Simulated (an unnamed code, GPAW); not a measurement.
# MoTe2 (P1, 6 atoms in the cell) computed with different codes at matched settings

Self-consistent single point.

```
MoTe2
1.0
    1.76000    -3.04841     0.00000
    1.76000     3.04841     0.00000
    0.00000     0.00000    13.96000
Te Mo
4 2
Direct
  0.31731   0.66430   0.87689
  0.66492   0.33088   0.38003
  0.67162   0.33122   0.12090
  0.34806   0.67987   0.62190
  0.32607   0.67174   0.25007
  0.67200   0.32200   0.75021
```

Shared settings, as the unnamed code writes them: kpoints.mp_grid.grid = 5 5 2; scf.occupations.method = fermi_dirac; scf.occupations.width = 0.05 eV. Potentials and cutoffs stand in the table.

```csv
code,model,pressure (GPa),largest force (eV/Å),gap on the mesh (eV),cutoff
GPAW,"PBE, GPAW PAW datasets PBE (gpaw-data 1.0.1)",2.89,1.076,0.686,550 eV
unnamed code,"PBE, default PAW files",3.52,1.091,0.694,420 eV
```

Size of the force on each atom (eV/Å): Sizes of forces hide their directions.

```json
[
 {"code": "GPAW", "Te1": "0.916", "Te2": "0.270", "Te3": "0.413", "Te4": "0.652", "Mo5": "0.682", "Mo6": "1.076"},
 {"code": "unnamed code", "Te1": "0.977", "Te2": "0.274", "Te3": "0.441", "Te4": "0.701", "Mo5": "0.691", "Mo6": "1.091"}
]
```

Gaps are read on the mesh.

On the unnamed code's run: spin-orbit coupling is off.

The spread over the programs that give each value: pressure within 0.63 GPa; largest force within 0.015 eV/Å; gap on the mesh within 0.008 eV.

The unnamed code's pressure is given at a fixed set of plane waves, as the other plane-wave codes print theirs; with its correction for the finite basis it is 3.55 GPa.

On the base mesh (5 5 1) the same programs gave: the unnamed code pressure 3.70 GPa, gap on the mesh 0.693 eV; GPAW pressure 3.07 GPa, gap on the mesh 0.685 eV.

The starting cell has typed, rounded lattice constants, without a prior relaxation at this level. Its atoms were displaced at random from the sites of space group no. 194.

Left out of this page: CP2K (on another mesh).

Keys are those of the unnamed code.
